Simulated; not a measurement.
Start from HfS₂ in the CdI2 type structure (space group P-3m1, No. 164; a = 3.6057 Å, c = 5.7676 Å; layered, stacked along the Cartesian z axis).

Method: PBE-D3(BJ), PAW, cutoff 420 eV, spin-orbit coupling left out.

The change: every lattice vector is shortened by 1.00 %, atoms relaxed at fixed cell.

Task: Estimate where the three highest valence levels at Γ lie in the compressed crystal, measured from its own VBM.

Result: The valence-band top at Γ (three highest levels, from the VBM) is 0.00, -0.17, -0.17 eV.

Task: Estimate the mean gap deformation potential ΔEg/Δln V between the base and the compressed crystal.

Result: The mean gap deformation potential ΔEg/Δln V is +4.8 eV.

Task: What happens to the energy relative to the base?

Result: The energy goes up by 2.9 meV/atom.

With Hf present, leaving out spin-orbit coupling can change the band edges. The base cell is relaxed; the compressed cell carries an imposed strain. Stability against distortions was not tested.
